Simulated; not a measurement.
**How the cohesive energy of Ir (model structure, started from the diamond type, Fd-3m, No. 227, 2 atoms in the cell) moves with the method**

No measured value is used here.

```
level (code)     value (eV/atom)  cell (Å³/atom)
---------------  ---------------  --------------
LDA                8.08           20.51
PBE                6.32           21.58
PBEsol             7.18           20.86
r²SCAN             6.11           21.08
```

Density-functional levels without +SOC have no spin–orbit coupling, which shifts binding energies of heavy elements. LDA, PBE, PBEsol, r²SCAN: the crystal's run has no spin polarisation, so it can have missed a magnetic state; the free atom is spin-polarised, with a moment of 3 μB. Each level is taken at its own relaxed cell. Cutoffs differ between the levels. The program's density-functional and Hartree–Fock values are scalar-relativistic unless marked +SOC, with PAW data made under PBE.

A model structure was made by putting elements into a prototype or built by hand; it is no filed structure, need not be a known phase, and can be a saddle point held by its symmetry.

The program is a first-principles code.
